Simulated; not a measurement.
## Smallest direct gap on the k points sampled of PbSnS2 (Pmc2₁, No. 26, 8 atoms in the cell; start mp-1218951) at several levels of theory

No measured value is used here.

| level (code) | value (eV) | cell (Å³/atom) |
|---|---|---|
| LDA | 0.87 | 23.57 |
| PBEsol | 0.88 | 24.35 |
| PBEsol+SOC | 0.55 | 24.73 |
| dielectric-dependent PBEsol hybrid | 1.10 | 24.73 |
| HSE06 | 1.42 | 24.73 |
| HSE06+SOC | 0.98 | 24.73 |
| PBE0 | 2.02 | 24.73 |

At these levels the smallest gap is indirect and lower: LDA 0.69, PBEsol 0.71, PBEsol+SOC 0.41, dielectric-dependent PBEsol hybrid 0.94, HSE06 1.17, HSE06+SOC 0.78, PBE0 1.74 eV. Computed values are for a static lattice. Levels without +SOC have no spin–orbit coupling; where heavier elements are present it shifts gaps, mostly down, and can invert bands.  The dielectric-dependent PBEsol hybrid took an exact-exchange fraction of 0.063 (1/ε∞ as computed). Values are at the PBE-D3(BJ) cell; LDA at the level's own relaxed cell; PBEsol at the level's own relaxed cell. Cutoffs and k meshes differ between the levels. The program's density-functional and Hartree–Fock values are scalar-relativistic unless marked +SOC, with PAW data made under PBE.

A start named mp-… is a Materials Project structure, which need not be a measured phase.

The program is a code for electronic structure.
